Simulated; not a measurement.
Surface energy of the (100) surface of fcc Al in its 1x1 cell, outermost plane spacing 2.02 Å in the ideal cut, worked from total energies, which count from the potentials' own zero.

Level of theory: PBE (plane waves to 420 eV, PAW).

Set-up: 10 atoms, 18.2 Å thick at the start; mesh 13x13x1; 0.1 eV smearing; dipole correction on; all atoms relaxed; held to the start's symmetry, so lower structures may exist; no spin, no spin-orbit, no U.

| quantity | value |
|---|---|
| slab, Al10 | -5374.0528 eV |
| bulk cell, Al, on the slab's in-plane mesh | -537.5014 eV |
| area of one face | 8.169 Å² |

Task: What surface energy follows, as the mean over the slab's two faces?

Result: the slab holds N = 10 bulk cells, so E(slab) − N·E(bulk) = 0.961 eV. Divided by 2A = 16.34 Å² this is 58.8 meV/Å², and with 1 eV/Å² = 16.02 J/m², γ = 0.94 J/m².
